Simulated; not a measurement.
```xyz
28
Lattice="3.0618 0.0000 0.0000 0.0000 3.0618 0.0000 0.0000 0.0000 30.3045" Properties=species:S:1:pos:R:3 pbc="T T T"
Zn     0.0000     0.0000    -0.0396
O      1.5309     1.5309     0.0158
Zn     1.5309     1.5309     2.1632
O      0.0000     0.0000     2.1381
Zn     0.0000     0.0000     4.3176
O      1.5309     1.5309     4.3154
Zn     1.5309     1.5309     6.4859
O      0.0000     0.0000     6.4798
Zn     0.0000     0.0000     8.6505
O      1.5309     1.5309     8.6477
Zn     1.5309     1.5309    10.8161
O      0.0000     0.0000    10.8149
Zn     0.0000     0.0000    12.9813
O      1.5309     1.5309    12.9825
Zn     1.5309     1.5309    15.1469
O      0.0000     0.0000    15.1496
Zn     0.0000     0.0000    17.3114
O      1.5309     1.5309    17.3175
Zn     1.5309     1.5309    19.4797
O      0.0000     0.0000    19.4820
Zn     0.0000     0.0000    21.6341
O      1.5309     1.5309    21.6593
Zn     1.5309     1.5309    23.8370
O      0.0000     0.0000    23.7815
Ti     0.0000     0.0000    25.9664
C      1.5309     1.5309    25.9978
Ti     1.5309     1.5309    28.1356
C      0.0000     0.0000    28.1041
```

Computed with PBE (plane waves to 420 eV, PAW). Scalar-relativistic, without spin–orbit coupling; the runs are not spin-polarised. Its k-point mesh 12×12×2, Fermi–Dirac width 0.05 eV.

This cell holds two materials in layers. Name them.

A (001) superlattice of 12 layers of ZnO and 2 of TiC (both in the rock salt type), in-plane lattice that of ZnO; the cell holds Zn12O12Ti2C2 (ZnO held in this type, which need not be the stable form).
